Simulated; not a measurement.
Surface energy of the (321) surface of fcc Pt in its 1x1 cell, outermost plane spacing 0.53 Å in the ideal cut, worked from total energies, which count from the potentials' own zero.

Level of theory: PBE (plane waves to 420 eV, PAW).

Slab: 20 atoms, 10.1 Å thick at the start (thin: gaps and levels are the slab's own); k 8x6x1, smearing 0.1 eV, dipole-corrected; all atoms relaxed; held to the start's symmetry, so lower structures may exist; no spin, no spin-orbit, no U.

| quantity | value |
|---|---|
| slab, Pt20 | -250453.7017 eV |
| bulk cell, Pt, on the slab's in-plane mesh | -12523.0170 eV |
| area of one face | 29.486 Å² |

Task: What surface energy follows, as the mean over the slab's two faces?

Result: the slab holds N = 20 bulk cells, so E(slab) − N·E(bulk) = 6.638 eV. Divided by 2A = 58.97 Å² this is 112.6 meV/Å², and with 1 eV/Å² = 16.02 J/m², γ = 1.80 J/m².
